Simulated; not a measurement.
Input:

```
CsGeCl3
1.0
    3.67887     2.16164     2.99562
   -3.80925     2.16164     3.15437
   -0.06519    -4.32327     3.07500
Cs Ge Cl
1 1 3
Cartesian
  0.00245  -0.00192   0.04716
 -0.06334   0.00238   4.53127
  1.67915  -1.01426   3.20811
 -1.84159  -1.01796   3.23668
 -0.07864   2.03175   3.22036
```

No spin polarisation.

A single point on CsGeCl3 with a change (tensor shear ε_xz = −2.12 %), its geometry relaxed with PBEsol.

All numbers come from r2SCAN, without spin-orbit coupling. Γ-centred 6×6×6 mesh, Fermi–Dirac width 0.05 eV.

Problem. Estimate the pressure.

Solution. 0.93 GPa.

Problem. What width of the top valence band does the calculation give?

Solution. 3.07 eV.

Problem. Predict the gap character.

Solution. Direct at R₂.

Single points use the geometry relaxed with PBEsol. The cells carry an imposed strain or load. Whether these cells are dynamically stable was not tested. The cell was made from CsGeCl3 (space group R3m, No. 160; a cell from a computed database, its experimental status unchecked) by this change: tensor shear ε_xz = −2.12 %.
